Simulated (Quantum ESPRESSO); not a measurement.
Quantum ESPRESSO is run on a (001) slab of Ge (cut from a parent of space group no. 227; 8 atoms in the cell), and the run fails. The aim is a self-consistent single point with DFT, PBE, plane waves, PSlibrary ultrasoft (PBE) pseudopotentials.

Cell that was meant: a = 4.0127 Å, b = 5.6749 Å, c = 23.9310 Å, α = 90.00°, β = 90.00°, γ = 135.00°.

Part of the input:

```fortran
    ecutrho = 180,
    occupations = 'smearing',
    smearing = 'fermi-dirac',
    degauss = 0.3,
    edir = 3,
    emaxpos = 0.970,
    eopreg = 0.05,
```

Log, with long lists cut:

```
     Self-consistent Calculation

     iteration #  1     ecut=    30.00 Ry     beta= 0.40

     Threshold (ethr) on eigenvalues was too large:
     Diagonalizing with lowered threshold

     negative rho (up, down):  1.934E-04 0.000E+00

     Adding external electric field

     Computed dipole along edir(3) :
        Dipole               -0.0578 Ry au,         -0.1470 Debye
        Dipole field         -0.0003 Ry au,

        Potential amp.        0.0240 Ry
        Total length         42.9619 bohr

     total energy              =     -97.83943790 Ry
   [... lines left out ...]

     total energy              =     -97.84258448 Ry
     estimated scf accuracy    <       0.00000056 Ry

     iteration #100     ecut=    30.00 Ry     beta= 0.40

     negative rho (up, down):  1.813E-04 0.000E+00

     Adding external electric field

     Computed dipole along edir(3) :
        Dipole                0.0002 Ry au,          0.0006 Debye
        Dipole field          0.0000 Ry au,

        Potential amp.       -0.0001 Ry
        Total length         42.9619 bohr

     total energy              =     -97.84258478 Ry
     estimated scf accuracy    <       0.00007576 Ry
     End of self-consistent calculation

     convergence NOT achieved after 100 iterations: stopping

   JOB DONE.
```

Task: What caused this, and what should be changed?

Result: The fault is a smearing width that is far too large. The width is given in Ry, and 0.3 Ry is several electronvolts. Such a width moves electrons far across the Fermi level or the gap, and the free energy and its derivatives carry a large smearing term. To fix it, use a width small against the gap or band features. The run ended unconverged after 100 iterations.

An input that runs soundly differs in these lines (not the only fix; some lines may just follow from the change or write a value another way):
```diff
-    degauss = 0.3,
+    degauss = 0.0073499,
```

With that input, the run converged in 17 iterations: free energy E − TS -1279.9747 eV; Fermi level (on the code's own zero) -0.13 eV; largest force (vector length) 0.506 eV/Å (DFT, PBE, plane waves, PSlibrary ultrasoft (PBE) pseudopotentials).

On the sound input: the starting cell comes from a database of computed structures (which also holds hypothetical and non-ambient phases and stackings), without a prior relaxation at this level. The slab is cut from that crystal, and its faces are unrelaxed. Spin polarisation is off, though cut faces can carry moments; the slab shows no gap.
